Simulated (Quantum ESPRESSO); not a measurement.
A series of runs on BP (P1, 2 atoms in the cell)

```
CELL_PARAMETERS angstrom
      0.00000     2.26607     2.26607
      2.26607     0.00000     2.26607
      2.26607     2.26607     0.00000
ATOMIC_POSITIONS crystal
  B  0.00570 0.99750 0.99342
  P  0.24430 0.25250 0.25658
```

Base run A: PBE, GBRV 1.5 ultrasoft (PBE) pseudopotentials run with Quantum ESPRESSO, self-consistent single point.

Its settings: ecutwfc = 40 Ry; ecutrho = 200 Ry; occupations = smearing; smearing = gauss; degauss = 0.0036749 Ry; potentials = {B: b_pbe_v1.4.uspp.F.UPF, P: p_pbe_v1.5.uspp.F.UPF}; K_POINTS = automatic 10 10 10 0 0 0; conv_thr = 1e-10 Ry; mixing_beta = 0.4.

The starting cell comes from a database of computed structures (which also holds hypothetical and non-ambient phases and stackings), without a prior relaxation at this level. Its atoms were displaced at random from the sites of space group no. 216.

ΔF is the free energy per atom less that of run A. 

Run A gave: pressure (GPa) 1.73; largest force (eV/Å) 0.851; gap on the mesh (eV) 0.900; iterations 11.

Runs:
- B: diagonalization: default → cg
- C: diagonalization: default → paro
- D: diagonalization: default → rmm-davidson
- E: diagonalization: default → rmm-paro
- F: diago_david_ndim: default → 3
- G: diago_david_ndim: default → 4
- H: diago_full_acc: default → true

### Question
Which runs reach the base run's state, and which is quickest in iterations?

### Answer
Runs B, C, D, E, F, G, H gave the same state as A (within 1 meV/atom). The fewest iterations to that state were 9 (C, H); the most were 16.

```
run  ΔF (meV/atom)  pressure (GPa)  largest force (eV/Å)  gap on the mesh (eV)  iterations
---  -------------  --------------  --------------------  --------------------  ----------
A             0.00            1.73                 0.851                 0.900          11
B             0.00            1.73                 0.851                 0.900          16
C             0.00            1.73                 0.851                 0.900           9
D             0.00            1.73                 0.851                 0.900          16
E             0.00            1.73                 0.851                 0.900          12
F             0.00            1.73                 0.851                 0.900          10
G             0.00            1.73                 0.851                 0.900          10
H             0.00            1.73                 0.851                 0.900           9
```
